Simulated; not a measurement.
PBE against r2SCAN: CsPbCl3, pressure −1 GPa

The parent structure is CsPbCl$_{3}$ in the cubic perovskite structure (space group Pm-3m, No. 221; a = 5.7356 Å).

(Cell as relaxed with PBE.)

Levels (PAW): PBE (420 eV, spin-orbit coupling left out); r2SCAN (500 eV, no spin-orbit coupling).

Each level relaxes its own structure.

```json
[
 {"base": "volume per atom", "PBE": "37.74 Å³", "r2SCAN": "36.52 Å³"},
 {"base": "lattice parameter a", "PBE": "5.736 Å", "r2SCAN": "5.674 Å"},
 {"base": "band gap", "PBE": "2.21 eV", "r2SCAN": "2.46 eV"}
]
```

Perturbation: hydrostatic tension (pressure −1 GPa).

```csv
quantity,PBE,r2SCAN
shortest interatomic distance,2.918 Å,…
mean gap deformation potential ΔEg/Δln V,+3.2 eV,…
"electron mass (degenerate bands, along [100])","0.13, 1.0, 1.0 mₑ (at R)",…
hole mass,0.25 mₑ (at R),…
```

Q: Predict the r2SCAN column.

A: 
- shortest interatomic distance, r2SCAN: 2.879 Å
- mean gap deformation potential ΔEg/Δln V, r2SCAN: +4.0 eV
- electron mass (degenerate bands, along [100]), r2SCAN: 0.13, 0.94, 0.94 mₑ (at R)
- hole mass, r2SCAN: 0.24 mₑ (at R)

PBE's shortest interatomic distance lies 0.0383 Å above r2SCAN's (1.3 %); PBE's mean gap deformation potential ΔEg/Δln V lies 0.8 eV below r2SCAN's. Neither level is exact; r2SCAN is the comparison here, not a measurement.

Spin-orbit coupling, missing from the scalar runs, can matter with Pb. Load acts through the strain it causes; cell and atoms are relaxed under it. Effective masses come from finite differences of ±0.01 Å⁻¹. Stability against distortions was not tested. Many cubic perovskites are stable only at high temperature; tilts and polar distortions were not tested. This is not the structure that CsPbCl3 has at room temperature and ambient pressure.
